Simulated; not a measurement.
```yaml
crystal:
  lattice:
    - [4.13225, 0.00000, 0.00000]
    - [0.00000, 4.13225, 0.00000]
    - [0.00000, 0.00000, 36.43376]
  atoms:
    - { symbol: Al, position: [0.00000, 0.00000, 0.00206] }
    - { symbol: As, position: [0.50000, 0.00000, 0.04067] }
    - { symbol: Al, position: [0.50000, 0.50000, 0.07924] }
    - { symbol: As, position: [0.00000, 0.50000, 0.11779] }
    - { symbol: Al, position: [0.00000, 0.00000, 0.15632] }
    - { symbol: As, position: [0.50000, 0.00000, 0.19485] }
    - { symbol: Al, position: [0.50000, 0.50000, 0.23338] }
    - { symbol: As, position: [0.00000, 0.50000, 0.27191] }
    - { symbol: Al, position: [0.00000, 0.00000, 0.31046] }
    - { symbol: As, position: [0.50000, 0.00000, 0.34902] }
    - { symbol: Al, position: [0.50000, 0.50000, 0.38764] }
    - { symbol: As, position: [0.00000, 0.50000, 0.42559] }
    - { symbol: In, position: [0.00000, 0.00000, 0.47079] }
    - { symbol: As, position: [0.50000, 0.00000, 0.51553] }
    - { symbol: In, position: [0.50000, 0.50000, 0.56034] }
    - { symbol: As, position: [0.00000, 0.50000, 0.60517] }
    - { symbol: In, position: [0.00000, 0.00000, 0.65001] }
    - { symbol: As, position: [0.50000, 0.00000, 0.69485] }
    - { symbol: In, position: [0.50000, 0.50000, 0.73969] }
    - { symbol: As, position: [0.00000, 0.50000, 0.78453] }
    - { symbol: In, position: [0.00000, 0.00000, 0.82936] }
    - { symbol: As, position: [0.50000, 0.00000, 0.87417] }
    - { symbol: In, position: [0.50000, 0.50000, 0.91891] }
    - { symbol: As, position: [0.00000, 0.50000, 0.96411] }
```

Computed with PBE (plane waves to 420 eV, PAW). Spin–orbit coupling is left out; PBE gaps are too small against experiment. Its k-point mesh 8×8×1, Fermi–Dirac width 0.01 eV.

Q: This cell holds two materials in layers. Name them, and give its gap.

A: A (001) superlattice of 6 double layers of AlAs and 6 of InAs (both in the zinc blende type), in-plane lattice that of AlAs strained by +2 %; the cell holds Al6As12In6.
The strain of bulk AlAs held on this lattice, in plane and along the normal is +2.01 %, then -1.93 % and the strain of bulk InAs held on this lattice, in plane and along the normal comes out as -5.55 %, then +5.67 %. The PBE gap of the superlattice over the mesh and listed points off it is 0.15 eV.
